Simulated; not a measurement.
# metastable zinc-blende InN: the defect Sn on the In site (Sn_In)

The numbers are results of PBE, PAW (plane waves to 420 eV), not measurements. Cell and caveats: 64-site cell; 2×2×2 shifted k-points; start: the In site; no spin–orbit coupling; not converged in cell size.

Neighbours after relaxation, in Å: of the Sn atom: N 2.11, N 2.11, N 2.11, N 2.11.

```csv
charge,moment (μB),largest move off a lattice site (Å)
0†,quenched,0.07
```

† Not settled in this cell, so no level is given: charge 0: a level filled in part. PBE wrongly closes the gap of InN, so the extra electron of the donor Sn goes into band states, and the lost moment says nothing about a level in the real gap.

Starting moments that weren't kept: charge 0 began with 1 μB and ended with 0.0.
